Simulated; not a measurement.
Cell and atoms of amorphous Nb24O24:

```
NbO
1.0
    8.61937     0.00000     0.00000
    0.00000     8.61937     0.00000
    0.00000     0.00000     8.61937
Nb O
24 24
Direct
  0.28057   0.06848   0.96085
  0.35245   0.57475   0.41626
  0.34679   0.30280   0.21259
  0.84594   0.53193   0.92759
  0.00285   0.15324   0.16276
  0.13029   0.75288   0.98737
  0.82782   0.72896   0.17973
  0.92738   0.94543   0.45758
  0.38628   0.28411   0.56820
  0.18659   0.40999   0.93736
  0.51623   0.31168   0.90406
  0.60335   0.01328   0.02013
  0.03140   0.57924   0.55735
  0.94060   0.01180   0.83739
  0.22168   0.96801   0.57184
  0.63808   0.48926   0.64223
  0.66339   0.77022   0.82200
  0.64455   0.10096   0.68985
  0.67377   0.43951   0.32654
  0.60310   0.11074   0.34405
  0.09176   0.51546   0.21459
  0.22070   0.88406   0.24788
  0.42777   0.63037   0.09233
  0.62084   0.77553   0.42746
  0.73603   0.32099   0.79897
  0.23343   0.46698   0.59066
  0.42718   0.76711   0.29124
  0.47890   0.95857   0.82264
  0.74228   0.88033   0.61975
  0.67788   0.91642   0.22408
  0.97995   0.91504   0.22735
  0.02059   0.49749   0.78029
  0.29030   0.62622   0.89267
  0.51685   0.68764   0.63484
  0.59004   0.54869   0.92153
  0.89616   0.78322   0.91026
  0.04577   0.79714   0.62522
  0.62579   0.27739   0.51597
  0.45329   0.03592   0.52457
  0.84504   0.15355   0.33519
  0.82026   0.10284   0.01587
  0.84725   0.46090   0.50506
  0.58790   0.28701   0.15392
  0.83628   0.48253   0.16576
  0.40434   0.04880   0.18243
  0.01397   0.08608   0.63088
  0.31229   0.24359   0.79622
  0.07016   0.18904   0.93212
```

Calculation: PBE, scalar-relativistic without spin-orbit coupling (plane waves to 420 eV, PAW). Neutral PBE cell, which sets geometry, pressure and energy: sampling: a 2×2×2 Γ-centred mesh; Fermi-Dirac width 0.1 eV; no spin polarisation. The usual formal charges leave 72 electrons over, so the level spacing at the Fermi energy parts defect or band states and needn't be the band gap.

It comes from a melt-quench run on a machine-learned potential (CHGNet), relaxed afterwards by DFT. O atoms were pushed apart under 1.9 Å during the dynamics, to hinder bonds among them. The hot cell started wider than the set density and was brought back towards it in steps. It is the lowest in DFT energy of 2 quenches. It is a model cell: composition and starting density were chosen by hand, and all elements were melted together. No dispersion term was used. Its density started from a set value of 6.65 and ended at 6.78 g/cm³. The quench (nominally 360 K/ps over its main leg) was far faster than any real one, so the model tends to hold more defects than a real film. One small periodic cell is one sample of the glass; other quenches scatter about these values. The volume was free in the relaxation, at fixed shape.

Question: Give the pressure, the energy against reference phases and the spacing of the highest filled and lowest empty levels.

Answer: 
```json
{
  "Pressure on a 2×2×2 Γ-centred mesh": "0.16 GPa",
  "Largest force and stress component on that mesh (the relaxation ran on one k-point at (1/4, 1/4, 1/4))": "0.26 eV/Å and 1.3 GPa",
  "Energy relative to NbO (Pm-3m) (lowest mix at this level among the phases computed, not always the ambient ones)": "0.398 eV/atom",
  "Level spacing at the Fermi energy on a 2×2×2 Γ-centred mesh (PBE)": "within the smearing (under twice its width)"
}
```

The spare electrons fill defect levels or the bottom of the conduction band, and the levels at the Fermi energy are partly filled.

Neighbours within Nb-Nb 3.12 Å, Nb-O 2.58 Å, O-O 1.58 Å count as bonded. Two cations that share two anions don't count as bonded, nor two that share one unless they lie closer than Nb-Nb 3.04 Å.

A PBE run started with 1 μB on atoms that lack a bond or may hold spare charge lost its moments; other starts weren't tried.
